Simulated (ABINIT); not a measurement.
## Input and output of a self-consistent single point for LaH3 (I4/mmm, 4 atoms in the cell) (ABINIT)

Method of the run: PBEsol, norm-conserving pseudopotentials (PseudoDojo nc-sr-04 PBEsol standard) (plane waves; ABINIT).

Input:

```
# LaH3, PseudoDojo nc-sr-04 PBEsol standard
pp_dirpath "./"
pseudos "La.upf, H.upf"
acell 7.7242841342 7.7242841342 7.7242841342
rprim
        -0.4637206072    0.4637206072    0.7549346971
         0.4637206072   -0.4637206072    0.7549346971
         0.4637206072    0.4637206072   -0.7549346971
natom 4
ntypat 2
znucl 57 1
typat 1 2 2 2
xcart
         0.0000000000    0.0000000000    0.0000000000
         0.0000000000    3.5819097288    2.9156650517
         3.5819097288    0.0000000000    2.9156650517
         0.0000000000    0.0000000000    5.8313301035
ecut 55 Ha
occopt 3
tsmear 0.05 eV
nband 12
kptopt 1
ngkpt 6 6 6
nshiftk 1
shiftk 0 0 0
nstep 80
tolvrs 1.0e-11
prtwf 0
prtden 0
prtvol 1
```

Output (repeated stretches shortened):

```
 Symmetries : space group I4/m m m (#139); Bravais tI (body-center tetrag.)

 -outvars: echo values of preprocessed input variables --------
            acell      7.7242841342E+00  7.7242841342E+00  7.7242841342E+00 Bohr
             ecut      5.50000000E+01 Hartree
              ixc     -116133
         kptrlatt        6    0    0      0    6    0      0    0    6
          kptrlen      4.29829167E+01
            natom           4
            nband          12
            ngfft          54      54      54
             nkpt          30
            nstep          80
             nsym          16
           ntypat           2
           occopt           3
            rprim     -4.6372060720E-01  4.6372060720E-01  7.5493469710E-01
                       4.6372060720E-01 -4.6372060720E-01  7.5493469710E-01
                       4.6372060720E-01  4.6372060720E-01 -7.5493469710E-01
          spgroup         139
           tolvrs      1.00000000E-11
           tsmear      1.83746627E-03 Hartree
            typat      1  2  2  2
             xred      0.0000000000E+00  0.0000000000E+00  0.0000000000E+00
                       7.5000000000E-01  2.5000000000E-01  5.0000000000E-01
                       2.5000000000E-01  7.5000000000E-01  5.0000000000E-01
                       5.0000000000E-01  5.0000000000E-01  0.0000000000E+00
            znucl       57.00000    1.00000

== DATASET  1 ==================================================================

 Real(R)+Recip(G) space primitive vectors, cartesian coordinates (Bohr,Bohr^-1):
 R(1)= -3.5819097  3.5819097  5.8313301  G(1)=  0.0000000  0.1395903  0.0857437
 R(2)=  3.5819097 -3.5819097  5.8313301  G(2)=  0.1395903  0.0000000  0.0857437
 R(3)=  3.5819097  3.5819097 -5.8313301  G(3)=  0.1395903  0.1395903  0.0000000
 Unit cell volume ucvol=  2.9926566E+02 bohr^3
 Angles (23,13,12)=  1.24745093E+02  1.24745093E+02  8.19606718E+01 degrees

 getcut: wavevector=  0.0000  0.0000  0.0000  ngfft=  54  54  54
         ecut(hartree)=     55.000   => boxcut(ratio)=   2.09494

12 -116133 3 -1 1812                          pspcod,pspxc,lmax,lloc,mmax
     nproj     2     2     2     2

12 -116133 1 -1 1180                          pspcod,pspxc,lmax,lloc,mmax
     nproj     2     1     0     0

   4.22157795E+02                                ecore*ucvol(ha*bohr**3)

_setup2: Arith. and geom. avg. npw (full set) are    5831.264    5831.256

--- !BeginCycle
solver: {iscf: 7, nstep: 80, nline: 4, wfoptalg: 0, }
tolerances: {tolvrs: 1.00E-11, }
...

     iter   Etot(hartree)      deltaE(h)  residm     vres2
 ETOT  1  -36.874615752279    -3.687E+01 6.259E-02 3.652E+02
 ETOT  2  -36.923103897323    -4.849E-02 1.146E-01 3.981E+01
 ETOT  3  -36.925768384300    -2.664E-03 7.440E-02 8.268E-01
 ETOT  4  -36.925969542022    -2.012E-04 4.428E-02 2.424E-02
 ETOT  5  -36.926011860216    -4.232E-05 2.782E-02 1.856E-02
 ETOT  6  -36.926026909336    -1.505E-05 3.060E-02 2.787E-03
   [... 20 lines left out ...]
 ETOT 27  -36.926036843552    -6.899E-12 1.939E-04 2.015E-09
 ETOT 28  -36.926036843553    -1.933E-12 2.162E-04 1.045E-09
 ETOT 29  -36.926036843557    -3.261E-12 1.989E-04 1.642E-09
 ETOT 30  -36.926036843556     3.695E-13 2.197E-04 1.291E-10
 ETOT 31  -36.926036843557    -3.624E-13 2.018E-04 2.148E-12

 At SCF step   31       vres2   =  2.15E-12 < tolvrs=  1.00E-11 =>converged.

 Cartesian components of stress tensor (hartree/bohr^3)
  sigma(1 1)=  1.51114951E-04  sigma(3 2)=  0.00000000E+00
  sigma(2 2)=  1.51114951E-04  sigma(3 1)=  0.00000000E+00
  sigma(3 3)=  1.86872794E-04  sigma(2 1)=  0.00000000E+00

 ----iterations are completed or convergence reached----

 reduced coordinates (array xred) for    4 atoms
       0.000000000000      0.000000000000      0.000000000000
       0.750000000000      0.250000000000      0.500000000000
       0.250000000000      0.750000000000      0.500000000000
       0.500000000000      0.500000000000      0.000000000000
 cartesian forces (eV/Angstrom) at end:
    1     -0.00000000000000    -0.00000000000000    -0.00000000000000
    2     -0.00000000000000    -0.00000000000000    -0.00000000000000
    3     -0.00000000000000    -0.00000000000000    -0.00000000000000
    4     -0.00000000000000    -0.00000000000000    -0.00000000000000
 frms,max,avg= 0.0000000E+00 0.0000000E+00   0.000E+00  0.000E+00  0.000E+00 e/A
 length scales=  7.724284134200  7.724284134200  7.724284134200 bohr
              =  4.087515116492  4.087515116492  4.087515116492 angstroms
 Fermi (or HOMO) energy (hartree) =   0.25894   Average Vxc (hartree)=  -0.38024
 Eigenvalues (hartree) for nkpt=  30  k points:
 kpt#   1, nband= 12, wtk=  0.00463, kpt=  0.0000  0.0000  0.0000 (reduced coord)
  -0.94865   -0.33470   -0.33194   -0.33194   -0.01235    0.17967    0.25445    0.26847
   0.30591    0.30591    0.31553    0.32329
      occupation numbers for kpt#   1
   2.00000    2.00000    2.00000    2.00000    2.00000    2.00000    1.83987    0.01110
   0.00000    0.00000    0.00000    0.00000
 prteigrs : prtvol=0 or 1, do not print more k-points.

--- !EnergyTerms
comment             : Components of total free energy in Hartree
kinetic             :  1.01900700507274E+01
hartree             :  3.46509825523839E+00
xc                  : -9.36814875867225E+00
Ewald energy        : -2.98017269621917E+01
psp_core            :  1.41064560993044E+00
local_psp           : -1.62254454837164E+01
non_local_psp       :  3.40348219501033E+00
internal            : -3.69260250936738E+01
'-kT*entropy'       : -1.17498829212794E-05
total_energy        : -3.69260368435567E+01
total_energy_eV     : -1.00480856297853E+03
band_energy         : -3.26424553464049E+00
...

-Cartesian components of stress tensor (GPa)         [Pressure= -4.7966E+00 GPa]
- sigma(1 1)=  4.44595460E+00  sigma(3 2)=  0.00000000E+00
- sigma(2 2)=  4.44595460E+00  sigma(3 1)=  0.00000000E+00
- sigma(3 3)=  5.49798649E+00  sigma(2 1)=  0.00000000E+00

 Calculation completed.
```

The run converged in 31 iterations.

The starting cell comes from a database of computed structures (which also holds hypothetical and non-ambient phases and stackings), without a prior relaxation at this level. Its lattice was rescaled by a random factor within 2.5 % of one. With a pressure of about -5 GPa the cell is away from its equilibrium volume at this level.

Cost on one core of a shared machine: roughly 2 min.
